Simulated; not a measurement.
We look at the reaction energy. Reaction: Nb (bcc) + 1/2 N2 (gas) → NbN (rock salt). Negative: the products are lower in energy.

NbN (rock salt, Fm-3m), 64 atoms in the cell, the relaxed perfect crystal repeated, atoms not moved again; metallic (partly filled levels) with PBE; spin state with PBE: run without spin, k-point mesh 3×3×3 on the run's own vectors.

Nb (bcc, Im-3m), 1 atom in the cell; spin state with PBE: run without spin, k-point mesh 26×26×26 on the run's own vectors. Conventional cell: a = b = c = 3.3115 Å, α = β = γ = 90.00°.

An isolated N2 molecule (singlet) in a box of 11 × 11 × 13 Å.

All numbers come from an electronic-structure code, plane waves with PAW, the program's default PAW set, cutoff 500 eV for r2SCAN and 420 eV for PBE, relaxations included. The structures are at rest with PBE; other levels are single points on them. Neutral cells; Fermi-Dirac smearing of at most 0.10 eV in the solids, energies taken to zero width. The lattices are those relaxed with PBE, so at other levels the solids can be strained. A dispersion term (D3(BJ), or D4 for r2SCAN) was computed beside these levels and is taken off wherever the name lacks it. No zero-point or thermal terms. No structure search was made; lower ones may exist. The d electrons get no Hubbard U.

Q: What value does r2SCAN give?

A: -2.18 eV, for Nb (bcc) + 1/2 N2 (gas) → NbN (rock salt).
